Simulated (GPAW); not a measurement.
**Short convergence ladders for Re (P-3m1, 2 atoms in the cell)**

```xyz
2
Lattice="1.3731 -2.3783 0.0000 1.3731 2.3783 0.0000 0.0000 0.0000 4.4377" Properties=species:S:1:pos:R:3 pbc="T T T"
Re     1.3731     0.7928     1.1594
Re     1.3731    -0.7928     3.3283
```

Base method: PBE, GPAW PAW datasets PBE (gpaw-data 1.0.1) (plane waves; GPAW 25.7.0).

Base settings: mode = pw; ecut = 600 eV; xc = PBE; kpts = 6 6 4; mesh shift (steps) = 0 0 0; occupations.name = methfessel-paxton; occupations.width = 0.1 eV; occupations.order = 0; nbands = -10; convergence.density = 1e-05 e/electron.

The count of work is k-points × plane waves × bands × iterations; it is no time. Core times come from one kind of shared machine, to one figure; runs under 30 s give none.

**The k-point mesh at a smearing width of 0.05 eV**

In this ladder: occupations.width = 0.05 eV.

The second cell is the first with its lattice scaled by 0.98.

Only quantities that move along the ladder and can be compared are tabulated.

```csv
kpts,free energy less the last step's (meV/atom),energy of the compressed cell less the first (meV/atom),pressure (GPa),largest difference of a force vector from the last step's (eV/Å),count of work / last,core time / last (rough)
5 5 3,-20.81,121.27,9.46,0.285,0.055,–
7 7 4,-4.54,134.58,11.57,0.436,0.13,–
10 10 6,0.52,134.50,11.63,0.003,0.31,0.3
12 12 7,-0.70,137.02,12.00,0.033,0.41,0.4
18 18 10,0.00,136.16,11.93,0.000,1.0,1
```

Coarsest kpts that holds the energy of the compressed cell less the first within 2 meV/atom of the last step, with all finer ones: 7 7 4, at 0.13 of the last step's count of work; the step before is off by 15 meV/atom.

Coarsest kpts that holds the free energy within 2 meV/atom of the last step, with all finer ones: 10 10 6, at 0.31 of the last step's count of work and about 0.3 of the last step's time; the step before is off by 4.5 meV/atom.

Coarsest kpts that holds the pressure within 1 GPa of the last step, with all finer ones: 7 7 4, at 0.13 of the last step's count of work; the step before is off by 2.5 GPa.

Two neighbours can agree and both be off: 7 7 4 and 10 10 6 differ by 0.08 meV/atom in the energy of the compressed cell less the first, yet lie about 1.7 meV/atom from the last step.

**The mesh under tetrahedron occupations**

In this ladder: occupations.name = improved-tetrahedron-method; occupations.width = default; occupations.order = default.

Only quantities that move along the ladder and can be compared are tabulated.

| kpts | free energy less the last step's (meV/atom) | pressure (GPa) | largest difference of a force vector from the last step's (eV/Å) | count of work / last | core time / last (rough) |
|---|---|---|---|---|---|
| 6 6 3 | -42.51 | 11.55 | 0.107 | 0.022 | – |
| 7 7 4 | 3.43 | 12.02 | 0.570 | 0.035 | – |
| 9 9 5 | 0.62 | 12.25 | 0.070 | 0.058 | – |
| 13 13 7 | -0.94 | 11.98 | 0.049 | 0.15 | 0.3 |
| 17 17 9 | -0.44 | 12.00 | 0.043 | 0.30 | 0.6 |
| 26 26 14 | 0.00 | 11.93 | 0.000 | 1.0 | 1 |

Coarsest kpts that holds the pressure within 0.2 GPa of the last step, with all finer ones: 13 13 7, at 0.15 of the last step's count of work and about 0.3 of the last step's time; the step before is off by 0.32 GPa.

Coarsest kpts that holds the forces within 0.02 eV/Å: not settled: the last two steps still differ by 0.043 eV/Å, over half the tolerance, so the ladder does not show it.

Coarsest kpts that holds the free energy within 5 meV/atom of the last step, with all finer ones: 7 7 4, at 0.035 of the last step's count of work; the step before is off by 43 meV/atom.

On the base run: the starting cell has typed, rounded lattice constants, without a prior relaxation at this level. Its lattice was rescaled by up to half a per cent. One atom was moved a little off its site on purpose. Spin polarisation is off. In the base run, with a pressure of about 12 GPa the cell is away from its equilibrium volume at this level. Without a gap this mesh is coarse (it stands for a supercell whose shortest vector is 16 Å).
